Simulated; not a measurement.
Consider a (001) superlattice of 6 layers of MgSe and 6 of ScAs (both in the rock salt type), in-plane lattice that of BaO; the cell holds Mg6Se6Sc6As6.

Calculation: PBE (plane waves to 420 eV, PAW). Scalar-relativistic, without spin–orbit coupling. Its k-point mesh 9×9×1, Fermi–Dirac width 0.05 eV.

Problem. Predict its period.

Solution. period: 32.87 Å
in-plane lattice vector: 3.941 Å
strain of bulk MgSe held on this lattice, in plane and along the normal: +1.20 %, then -0.70 %
strain of bulk ScAs held on this lattice, in plane and along the normal: +1.64 %, then -0.57 %
